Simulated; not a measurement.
**What x(Se) = 0.25, 8 atoms, Cm does to HgS**

The parent structure is HgS in the zinc blende structure (space group F-43m, No. 216; a = 5.876 Å).

The other end (x = 1) is HgSe in the zinc blende structure (space group F-43m, No. 216): 28.84 Å³/atom, gap zero.

Perturbation: a fraction x = 0.25 of the S sites is given to Se, ordered in a cell of 8 atoms (starting symmetry Cm) and fully relaxed.

All numbers come from PBEsol, PAW, 420 eV (no spin-orbit coupling), earlier PAW set. Settings: 8×8×5 k-points, 0.05 eV Fermi–Dirac smearing, for the changed cell.

```tsv
quantity	base	changed	shift
volume per atom	25.36 Å³	26.19 Å³	+0.83 Å³
shortest interatomic distance	254.4 pm	253.8 pm	-0.6 pm
band gap	zero	zero	–
mixing energy (to 0.01 eV only: unlike meshes or grids)	–	0.00 eV/atom	–
deviation of the volume from the linear (Vegard-type) interpolation	–	-0.2 %	–
mean first-shell distances	–	S–Hg 2.550 Å (end compound 2.544 Å), Se–Hg 2.640 Å (end compound 2.656 Å)	–
```

Each cell is one ordered arrangement of few atoms, which overstates ordering effects compared with a random alloy. Spin-orbit coupling, missing from the scalar runs, can matter with Hg. Whether these cells are dynamically stable was not tested. All final runs are without spin polarisation. Gaps under 0.05 eV, about the width of the smearing, are given as zero. A zero or small gap of Hg4SeS3, HgS and HgSe can be the functional's error rather than a property of the material.
